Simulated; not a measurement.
A geometry from early in the relaxation of a constructed model of the (000-1) surface of wurtzite CdSe, Se-terminated, 2x2 Cd adatom at H3 (bottom of the slab: 2 H on 4 bottom sites).

```
CELL_PARAMETERS angstrom
      8.76567     0.00000     0.00000
     -4.38283     7.59129     0.00000
      0.00000     0.00000    30.50000
ATOMIC_POSITIONS crystal
  Cd 0.33545 0.16455 0.31736
  Cd 0.83109 0.16898 0.32822
  Cd 0.33103 0.66891 0.32822
  Cd 0.83547 0.66453 0.31743
  Se 0.16647 0.33353 0.34948
  Se 0.66700 0.33290 0.35182
  Se 0.16710 0.83300 0.35182
  Se 0.66647 0.83353 0.34950
  Cd 0.16667 0.33333 0.43923
  Cd 0.66667 0.33333 0.43923
  Cd 0.16667 0.83333 0.43923
  Cd 0.66667 0.83333 0.43923
  Se 0.33333 0.16667 0.46837
  Se 0.83333 0.16667 0.46837
  Se 0.33333 0.66667 0.46837
  Se 0.83333 0.66667 0.46837
  Cd 0.33456 0.16544 0.55661
  Cd 0.83074 0.16513 0.55657
  Cd 0.33487 0.66926 0.55657
  Cd 0.83317 0.66682 0.55689
  Se 0.16663 0.33337 0.58659
  Se 0.66665 0.33319 0.58421
  Se 0.16681 0.83335 0.58421
  Se 0.66657 0.83343 0.58432
  Cd 0.16666 0.33334 0.67416
  Cd 0.67467 0.34932 0.67220
  Cd 0.15068 0.82533 0.67220
  Cd 0.67466 0.82534 0.67220
  Se 0.33763 0.16237 0.70489
  Se 0.82475 0.16239 0.70488
  Se 0.33761 0.67525 0.70488
  Se 0.83335 0.66665 0.70441
  H  0.33323 0.16677 0.26166
  H  0.83323 0.66677 0.26170
  Cd 0.50001 0.99999 0.73823
```

Set-up: 35 atoms, 14.5 Å thick at the start with caps and adatoms; mesh 3x3x1; 0.025 eV smearing; dipole correction on; one frame; start symmetry kept, larger cells not searched; no spin, no spin-orbit, no U.

**Question.** Which of the free atoms feel forces over three tenths of the largest in PBE, and what are they? Held atoms (counted from 1): 9, 10, 11, 12, 13, 14, 15, 16.

**Answer.** 

```json
[
 {"atom": "Cd2", "Fx (eV/Å)": "-0.05", "Fy": "0.03", "Fz": "0.53"},
 {"atom": "Cd3", "Fx (eV/Å)": "-0.05", "Fy": "0.03", "Fz": "0.53"},
 {"atom": "H33", "Fx (eV/Å)": "-0.01", "Fy": "0.01", "Fz": "-0.33"},
 {"atom": "H34", "Fx (eV/Å)": "-0.01", "Fy": "0.01", "Fz": "-0.32"},
 {"atom": "Se32", "Fx (eV/Å)": "0.00", "Fy": "0.00", "Fz": "0.30"},
 {"atom": "Cd1", "Fx (eV/Å)": "0.15", "Fy": "-0.09", "Fz": "-0.19"},
 {"atom": "Cd4", "Fx (eV/Å)": "0.15", "Fy": "-0.08", "Fz": "-0.18"},
 {"atom": "Se6", "Fx (eV/Å)": "-0.18", "Fy": "0.10", "Fz": "0.08"},
 {"atom": "Se7", "Fx (eV/Å)": "-0.17", "Fy": "0.10", "Fz": "0.08"},
 {"atom": "Cd26", "Fx (eV/Å)": "0.00", "Fy": "0.06", "Fz": "-0.16"},
 {"atom": "Cd27", "Fx (eV/Å)": "-0.05", "Fy": "-0.03", "Fz": "-0.16"},
 {"atom": "Cd28", "Fx (eV/Å)": "0.05", "Fy": "-0.03", "Fz": "-0.15"}
]
```
